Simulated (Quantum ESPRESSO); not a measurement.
Worked example: self-consistent single point of a (111) slab of CsSnI3 (cut from a parent of space group no. 221; 15 atoms in the cell) in Quantum ESPRESSO.

Method: PBE, GBRV 1.5 ultrasoft (PBE) pseudopotentials (plane waves; Quantum ESPRESSO).

The change in words: vacuum of 18 angstrom (first run: 14 Å); tstress: true → default; tefield: default → true; dipfield: default → true; edir: default → 3; emaxpos: default → 0.97; eopreg: default → 0.05; and 1 further keys. Reference geometry:
```yaml
crystal:
  lattice:
    - [8.75672, 0.00000, 0.00000]
    - [4.37836, 7.58354, 0.00000]
    - [0.00000, 0.00000, 23.07340]
  atoms:
    - { symbol: Cs, position: [0.19532, 0.52734, 0.30338] }
    - { symbol: Cs, position: [0.86199, 0.19401, 0.46067] }
    - { symbol: Cs, position: [0.52865, 0.86067, 0.61797] }
    - { symbol: Sn, position: [0.52865, 0.86067, 0.38203] }
    - { symbol: Sn, position: [0.19532, 0.52734, 0.53932] }
    - { symbol: Sn, position: [0.86199, 0.19401, 0.69662] }
    - { symbol: I, position: [0.69532, 0.02734, 0.30338] }
    - { symbol: I, position: [0.19532, 0.02734, 0.30338] }
    - { symbol: I, position: [0.69532, 0.52734, 0.30338] }
    - { symbol: I, position: [0.36199, 0.69401, 0.46067] }
    - { symbol: I, position: [0.86199, 0.69401, 0.46067] }
    - { symbol: I, position: [0.36199, 0.19401, 0.46067] }
    - { symbol: I, position: [0.02865, 0.36067, 0.61797] }
    - { symbol: I, position: [0.52865, 0.36067, 0.61797] }
    - { symbol: I, position: [0.02865, 0.86067, 0.61797] }
```

Reference input (self-consistent single point, DFT, PBE, plane waves, GBRV 1.5 ultrasoft (PBE) pseudopotentials): ecutwfc = 40 Ry; ecutrho = 200 Ry; occupations = smearing; smearing = marzari-vanderbilt; degauss = 0.019992 Ry; potentials = {Cs: cs_pbe_v1.uspp.F.UPF, Sn: sn_pbe_v1.4.uspp.F.UPF, I: i_pbe_v1.uspp.F.UPF}; K_POINTS = automatic 2 2 1 0 0 0; conv_thr = 1e-11 Ry; mixing_beta = 0.5. This run's input differs from it in these lines:

```diff
@@ -6,3 +6,4 @@
    tprnfor = .true.,
-   tstress = .true.,
+   tefield = .true.,
+   dipfield = .true.,
 /
@@ -17,2 +18,6 @@
    degauss = 0.019992,
+   edir = 3,
+   emaxpos = 0.970,
+   eopreg = 0.05,
+   eamp = 0.0,
 /
@@ -29,19 +34,19 @@
    8.273902307    14.330819173     0.000000000
-   0.000000000     0.000000000    43.602406764
+   0.000000000     0.000000000    51.161281027
 ATOMIC_POSITIONS crystal
-Cs    0.195322000    0.527339000    0.303380000
-Cs    0.861988667    0.194005667    0.460673000
-Cs    0.528655333    0.860672333    0.617971000
-Sn    0.528655333    0.860672333    0.382029000
-Sn    0.195322000    0.527339000    0.539322000
-Sn    0.861988667    0.194005667    0.696620000
-I     0.695322000    0.027339000    0.303380000
-I     0.195322000    0.027339000    0.303380000
-I     0.695322000    0.527339000    0.303380000
-I     0.361988667    0.694005667    0.460673000
-I     0.861988667    0.694005667    0.460673000
-I     0.361988667    0.194005667    0.460673000
-I     0.028655333    0.360672333    0.617971000
-I     0.528655333    0.360672333    0.617971000
-I     0.028655333    0.860672333    0.617971000
+Cs    0.195322000    0.527339000    0.332430000
+Cs    0.861988667    0.194005667    0.466483000
+Cs    0.528655333    0.860672333    0.600541000
+Sn    0.528655333    0.860672333    0.399459000
+Sn    0.195322000    0.527339000    0.533512000
+Sn    0.861988667    0.194005667    0.667570000
+I     0.695322000    0.027339000    0.332430000
+I     0.195322000    0.027339000    0.332430000
+I     0.695322000    0.527339000    0.332430000
+I     0.361988667    0.694005667    0.466483000
+I     0.861988667    0.694005667    0.466483000
+I     0.361988667    0.194005667    0.466483000
+I     0.028655333    0.360672333    0.600541000
+I     0.528655333    0.360672333    0.600541000
+I     0.028655333    0.860672333    0.600541000
 K_POINTS automatic
```

Output, abridged:

```
     Self-consistent Calculation

     iteration #  1     ecut=    40.00 Ry     beta= 0.50

     negative rho (up, down):  1.699E-04 0.000E+00

     Adding external electric field

     Computed dipole along edir(3) :
        Dipole              -98.5883 Ry au,       -250.5865 Debye
        Dipole field         -0.1021 Ry au,

        Potential amp.        9.9261 Ry
        Total length         48.6032 bohr

     total energy              =   -1174.05016560 Ry
     estimated scf accuracy    <     117.99450835 Ry

     iteration #  2     ecut=    40.00 Ry     beta= 0.50
     c_bands:  4 eigenvalues not converged
   [... lines left out ...]

     total energy              =   -1258.65870501 Ry
     estimated scf accuracy    <          5.5E-11 Ry

     iteration # 27     ecut=    40.00 Ry     beta= 0.50
     Minimization algorithm failed to find Fermi energy: reverting to bisection
     Possible cause: smearing is larger than the electronic band-gap.

     negative rho (up, down):  9.900E-04 0.000E+00

     Adding external electric field

     Computed dipole along edir(3) :
        Dipole                1.7486 Ry au,          4.4446 Debye
        Dipole field          0.0018 Ry au,

        Potential amp.       -0.1761 Ry
        Total length         48.6032 bohr
     End of self-consistent calculation

     the Fermi energy is    -0.9958 ev

!    total energy              =   -1258.65870501 Ry
     estimated scf accuracy    <          5.3E-12 Ry
     smearing contrib. (-TS)   =       0.00749306 Ry
     internal energy E=F+TS    =   -1258.66619808 Ry

     electric field correction =       0.00316706 Ry

     convergence has been achieved in  27 iterations

     negative rho (up, down):  9.900E-04 0.000E+00

     Forces acting on atoms (cartesian axes, Ry/au):

     atom    1 type  1   force =    -0.00000038   -0.00000023   -0.00009884
     atom    2 type  1   force =    -0.00000024    0.00000003   -0.01516459
     atom    3 type  1   force =    -0.00000025   -0.00000013   -0.01744769
     atom    4 type  2   force =     0.00000028   -0.00000056   -0.07283678
   [... lines left out ...]
     atom   12 type  3   force =     0.00000026    0.01881326    0.02363411
     atom   13 type  3   force =    -0.02665522   -0.01538987    0.02718213
     atom   14 type  3   force =     0.02665446   -0.01538956    0.02718000
     atom   15 type  3   force =     0.00000028    0.03078120    0.02717754

     Total force =     0.140959     Total SCF correction =     0.000007

   JOB DONE.
```

The run converged in 27 iterations. Against the reference run the free energy rises by 6.2 meV/atom, the largest force goes from 1.838 to 1.873 eV/Å and the gap on the mesh goes from 0.535 to 0.460 eV. The full log also holds: “c_bands:  4 eigenvalues not converged”. The full log also holds: “WARNING: integrated charge=   132.00008556, expected=   132.00000000”.

The starting cell comes from a database of computed structures (which also holds hypothetical and non-ambient phases and stackings), without a prior relaxation at this level. The slab is cut from that crystal, and its faces are unrelaxed. Its lattice was rescaled in the plane by a random factor within 2.5 % of one. Spin-orbit coupling is off. Spin polarisation is off, though cut faces can carry moments; a gap of a slab can lie between surface states. Forces in this geometry exceed 1 eV/Å.

Cost on one core of a shared machine: roughly 40 min.
